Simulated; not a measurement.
System: CdI2 (P6₃mc, No. 186, 6 atoms in the cell; start mp-28248; a measured phase of this formula has another space group). Method: PBE (plane waves, PAW).

Numerical settings: plane-wave cutoff 500 eV, 12×12×4 k mesh (along the axes of the cell as run), Fermi–Dirac smearing 0.05 eV, scalar-relativistic PAW data made under PBE.

Cell (relaxed at this level):

```
CELL_PARAMETERS angstrom
      4.32965     0.00000     0.00000
     -2.16482     3.74958     0.00000
      0.00000     0.00000    15.49698
ATOMIC_POSITIONS crystal
  Cd 0.33333 0.66667 0.50000
  Cd 0.66667 0.33333 0.00000
  I  0.00000 0.00000 0.61089
  I  0.00000 0.00000 0.11089
  I  0.66667 0.33333 0.38912
  I  0.33333 0.66667 0.88912
```

Problem. What does this level give for the band gap?

Solution. 
- band gap: 2.40 eV (on the SCF k mesh)

Note: the relaxation could not lower the start's symmetry, so the cell can be a saddle point above a distorted one; the cell has widely spaced layers and the level no dispersion term, so their spacing and the moduli can rest on weak binding.

Spin–orbit coupling is not included; with these elements it can move the gap by several tenths of an eV or more.

Computed values are for the static lattice.

A start named mp-… is a Materials Project structure, which need not be a measured phase.

The program is a quantum-chemistry and plane-wave code.
